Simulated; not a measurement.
# (Ti,Sn)O2: SnTiO4

A 24-atom cell of (Ti,Sn)O2 started in the monoclinic (baddeleyite) structure, site fractions Ti 0.500, Sn 0.500, short-range order -0.43 among the nearest mixed sites of the first mixed sublattice (0 is random, a negative value favours unlike neighbours), space group P2_1/c at the end, an ordered arrangement that its symmetry holds, its cell sheared by up to 10° against the end member's.

Methods: PBE (plane waves to 420 eV, PAW); PBE with spin-orbit coupling (plane waves to 420 eV, PAW). Geometries and values that name no level are of the first. Values not marked SOC have no spin–orbit coupling; the runs are not spin-polarised. Its k-point mesh 2×4×4, Fermi–Dirac width 0.01 eV.

The volume per atom comes out as 11.46 Å³ and the O–Ti bonds (within 1.22 times the sum of covalent radii) is 2.007 Å on average, from 1.872 to 2.193 (24). The O–Sn bonds (within 1.22 times the sum of covalent radii) is 2.087 Å on average, from 2.035 to 2.156 (24). The check of the structure type comes out as not passed: over a tenth of the atoms count other neighbours than the ideal type within 1.2 times their shortest bond (scaled by covalent radii), so no mixing enthalpy is given and the PBE gap over the mesh and listed points off it is 2.34 eV. The PBE+SOC gap over the mesh and listed points off it is 2.34 eV.

```yaml
crystal:
  lattice:
    - [10.23604, 0.00009, -0.86877]
    - [-0.00006, 4.69219, -0.00008]
    - [0.48511, 0.00010, 5.68543]
  atoms:
    - { symbol: Ti, position: [0.12800, 0.48221, 0.67368] }
    - { symbol: Sn, position: [0.62574, 0.49429, 0.66580] }
    - { symbol: Ti, position: [0.37220, 0.51802, 0.32640] }
    - { symbol: Sn, position: [0.87445, 0.50594, 0.33429] }
    - { symbol: Sn, position: [0.37446, 0.99429, 0.83429] }
    - { symbol: Ti, position: [0.87220, 0.98221, 0.82640] }
    - { symbol: Sn, position: [0.12575, 0.00594, 0.16580] }
    - { symbol: Ti, position: [0.62800, 0.01802, 0.17368] }
    - { symbol: O, position: [0.03951, 0.24051, 0.88046] }
    - { symbol: O, position: [0.54386, 0.21265, 0.89348] }
    - { symbol: O, position: [0.46069, 0.75972, 0.11963] }
    - { symbol: O, position: [0.95634, 0.78759, 0.10661] }
    - { symbol: O, position: [0.45634, 0.71264, 0.60661] }
    - { symbol: O, position: [0.96069, 0.74051, 0.61963] }
    - { symbol: O, position: [0.04386, 0.28759, 0.39348] }
    - { symbol: O, position: [0.53951, 0.25971, 0.38046] }
    - { symbol: O, position: [0.20400, 0.76331, 0.88026] }
    - { symbol: O, position: [0.71815, 0.77680, 0.88721] }
    - { symbol: O, position: [0.29620, 0.23692, 0.11983] }
    - { symbol: O, position: [0.78205, 0.22343, 0.11288] }
    - { symbol: O, position: [0.28205, 0.27680, 0.61288] }
    - { symbol: O, position: [0.79620, 0.26331, 0.61983] }
    - { symbol: O, position: [0.21815, 0.72342, 0.38721] }
    - { symbol: O, position: [0.70400, 0.73692, 0.38026] }
```
